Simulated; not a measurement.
Levels about the gap of amorphous Ti₂₀O₃₈ (58 atoms in a cell of 788 Å³, 3.30 g/cm³; zone centre alone, so wide bands show as single levels with stretches between that a denser mesh fills), at the geometry that PBE relaxed, where it gives 1.9 GPa on a denser mesh. The participation number counts the atoms over which a state spreads; weights are charges in smoothed Voronoi cells. The levels come from a single point, so bond lengths are those of that geometry. Method of the levels: PBE, scalar-relativistic without spin-orbit coupling. Sampling: the zone centre alone; Fermi-Dirac width 0.02 eV; no spin polarisation. States with unpaired electrons on Ti³⁺ were thus not tried, and PBE tends to spread such excess electrons over too many Ti atoms, so the filled Ti levels near the Fermi energy may be too spread out here. The usual formal charges leave 4 electrons over, so the level spacing at the Fermi energy parts defect or band states and needn't be the band gap. So small a spacing can be changed by the bands' dispersion over a denser mesh, so it is a value of this cell and mesh.

It comes from a melt-quench run on a machine-learned potential (CHGNet), relaxed afterwards by DFT. O atoms were pushed apart under 1.9 Å during the dynamics, to hinder bonds among them. The hot cell started wider than the set density and was brought back towards it in steps. It is the lowest in DFT energy of 2 quenches. It is a model cell: composition and starting density were chosen by hand, and all elements were melted together. No dispersion term was used. Its density started from a set value of 3.30 and ended at 3.30 g/cm³. Cooling (nominally 600 K/ps over its main leg) ran many orders faster than in experiment, which tends to leave more defects and strain. One small periodic cell is one sample of the glass; other quenches scatter about these values. The volume was held where the preparation left it and the shape relaxed, at a PBE pressure of 1.9 GPa. Stress components on the final sampling reach 2.0 GPa. On a 2×2×2 Γ-centred mesh force components of up to 0.25 eV/Å stay, since the relaxation ran on the zone centre alone.

| E - E(highest filled), eV | filling | participation number | largest on | weight O | weight Ti |
|---|---|---|---|---|---|
| -3.21 | filled | 18.8 | O, 2 neighbours | 0.92 | 0.08 |
| -3.16 | filled | 22.4 | O, 3 neighbours | 0.92 | 0.08 |
| -3.09 | filled | 18.5 | O, 2 neighbours | 0.93 | 0.07 |
| -3.02 | filled | 10.0 | O, 2 neighbours | 0.94 | 0.06 |
| -2.86 | filled | 9.7 | O, 2 neighbours | 0.92 | 0.08 |
| -0.08 | filled | 13.1 | Ti, 6 neighbours | 0.21 | 0.79 |
| 0.00 | filled | 15.9 | Ti, 5 neighbours | 0.22 | 0.78 |
| 0.20 | empty | 13.7 | Ti, 6 neighbours | 0.21 | 0.79 |
| 0.30 | empty | 15.2 | Ti, 6 neighbours | 0.19 | 0.81 |
| 0.34 | empty | 14.1 | Ti, 6 neighbours | 0.19 | 0.81 |
| 0.36 | empty | 20.9 | Ti, 5 neighbours | 0.19 | 0.81 |
| 0.41 | empty | 19.1 | Ti, 6 neighbours | 0.19 | 0.81 |
| 0.46 | empty | 17.5 | Ti, 6 neighbours | 0.20 | 0.80 |
| 0.53 | empty | 14.8 | Ti, 5 neighbours | 0.20 | 0.80 |

Most localised among these is the filled level at -2.86 eV, on a O atom, which has 2 neighbours (Ti 1.76 Å, Ti 1.87 Å).
